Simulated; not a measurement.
**How the band gap of SiGe (P6₃mc, No. 186, 4 atoms in the cell; start mp-978534) moves with the method**

No measured value is used here.

```
level (code)                   value (eV)  cell (Å³/atom)
------------------------  ---------------  --------------
LDA              0.32 (indirect)           20.74
PBEsol+SOC       0.28 (indirect)           21.22
r²SCAN+rVV10     0.61 (indirect)           21.14
PBE0                  (withheld)           21.22
G0W0@PBEsol+SOC             0.87           21.24
```

Question: Some entries are withheld; supply them.

Answer: 
- PBE0, value (eV): 1.59 (indirect)

Computed values are for a static lattice. Spin–orbit coupling is included only where a level's name says +SOC; with heavier elements it mostly lowers gaps and can invert bands.  G0W0@PBEsol+SOC: filled d or f shells below the valence bands can shift G0W0 gaps through exchange with them, which wasn't tested here. G0W0@PBEsol+SOC: spin–orbit coupling enters as the shift of the gap found with a semilocal functional. Values are at the PBEsol cell; LDA at the level's own equilibrium cell; r²SCAN+rVV10 at the level's own equilibrium cell. Cutoffs and k meshes differ between the levels. The program's density-functional and Hartree–Fock values are scalar-relativistic unless marked +SOC, with PAW data made under PBE.

A start named mp-… is a Materials Project structure, which need not be a measured phase.
